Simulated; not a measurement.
**(Al,Nb)N: Al3NbN4**

A 16-atom cell of (Al,Nb)N started in the rock salt structure, site fractions Al 0.750, Nb 0.250, short-range order -0.11 in the first shell of the mixed sites (0 is random, a negative value favours unlike neighbours), space group Immm at the end, an ordered arrangement that its symmetry holds.

Method: PBE (plane waves to 420 eV, PAW). Spin–orbit coupling is left out; the runs are not spin-polarised. Its k-point mesh 5×5×5, Fermi–Dirac width 0.05 eV.

- volume per atom = 9.25 Å³
- Al–N bonds = 2.073 Å on average, from 1.984 to 2.154 (36)
- N–Nb bonds = 2.194 Å on average, from 2.133 to 2.283 (12)
- check of the structure type = not passed: over a tenth of the atoms count other neighbours than the ideal type within 1.2 times their shortest bond (scaled by covalent radii), so no mixing enthalpy is given. By the bonds above, each Al and Nb still has six N neighbours, as in rock salt, but the Nb atoms, evenly spaced in rows at the start, have drawn together in pairs

```xyz
16
Lattice="0.0742 4.1975 4.1996 4.2738 0.0000 4.2738 4.1997 4.1975 0.0742" Properties=species:S:1:pos:R:3 pbc="T T T"
Nb     0.1137     0.0000    -0.1137
Al     2.1120     2.1475     0.0493
Al     2.1262     0.0000     2.1476
Al     4.2246     2.1475     2.1619
Al     0.0250     2.0500     2.0877
Nb     2.0232     4.1975     2.2506
Al     2.1862     2.0500     4.2489
Al     4.2846     4.1975     4.2631
N      2.1317     2.0357     2.1421
N      4.3058     4.1975     2.2431
N      4.2790     2.1618     4.2687
N      6.3046     4.1975     4.2418
N      2.3029     4.1974     4.3656
N      4.2790     6.2332     4.2687
N      4.1821     4.1975     6.2447
N      6.4056     6.3593     6.4159
```
